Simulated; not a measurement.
O on the 1x1 (10-10) surface of wurtzite AlN (cut with top plane Al + N), one in a 2x1 cell, energies for each (31.4 Å²). Energies are against ½ O2(g), without zero-point or thermal terms; each row is named by its start (#2, #3: further inequivalent places of a kind).

Method: PBE (plane waves to 420 eV, PAW).

Slab: 33 atoms, 8.9 Å thick at the start under the adsorbate (thin: gaps and levels are the slab's own); k 3x4x1, smearing 0.01 eV, dipole-corrected; 16 atoms held, the rest relaxed; each run with such symmetry as its start has; spin-polarised, no spin-orbit, no U, no dispersion correction.

A negative adsorption energy means that the adsorbate is more stable on the surface than in its reference. Heights count from the host atoms within 0.3 Å of the top one. Moments of ungapped slabs depend on the mesh.

```tsv
starting site	E_ads (eV)	height (Å)	nearest host atom (Å)	bonded to	change of the vacuum step (eV)	lateral drift (Å)	moment (μB)
top N	-0.92	1.34	N 1.55	Al + N	1.22	0.8	0.0
top Al	0.45	1.87	Al 1.76	Al	2.09	0.5	0.0
top Al #2	-0.20	1.20	Al 1.86	2 Al	0.70	2.1	2.0
hollow Al-Al-N-N	-0.92	1.34	N 1.55	Al + N	1.21	1.4	0.0
hollow beside Al	-0.76	1.02	N 1.57	Al + N	0.64	0.8	0.0
bridge Al-Al-Al-N (span 3.1 Å)	-0.22	1.24	Al 1.83	2 Al	1.29	1.2	2.0
```
